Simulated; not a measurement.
# Response to strain in V3Si

Base system: V₃Si in the A15 (Cr3Si type) structure (space group Pm-3n, No. 223; a = 4.701 Å). Axes: x, y, z lie along the cube axes.

Strains are applied to the cell and any free atomic positions relax; under biaxial strain the out-of-plane vector relaxes too.

Calculations: unnamed code, PBE, PAW, cutoff 420 eV, no SOC.

Candidates:
(a) isotropic strain +4.11 %
(b) biaxial strain −1.79 %, plane normal [001], relaxed out of plane
(c) uniaxial strain ε_zz = −1.10 %
(d) isotropic strain −3.53 %
(e) biaxial strain −1.25 %, plane normal [110], relaxed out of plane

Notes on the quantities. energy relative to the base: free energy F.

**Question.** Order them by energy relative to the base, lowest first.

**Answer.** (c) uniaxial strain ε_zz = −1.10 % (+1.2 meV/atom), (e) biaxial strain −1.25 %, plane normal [110], relaxed out of plane (+3.6 meV/atom), (b) biaxial strain −1.79 %, plane normal [001], relaxed out of plane (+6.0 meV/atom), (d) isotropic strain −3.53 % (+97 meV/atom), (a) isotropic strain +4.11 % (+105 meV/atom)

Without a gap, meshes like the base's 10×10×10 leave anisotropic stresses uncertain by several tenths of a GPa, and small strain energies with them. No phonon test of stability was made. Seeded moments were not kept for the base. The final runs are not spin-polarised.
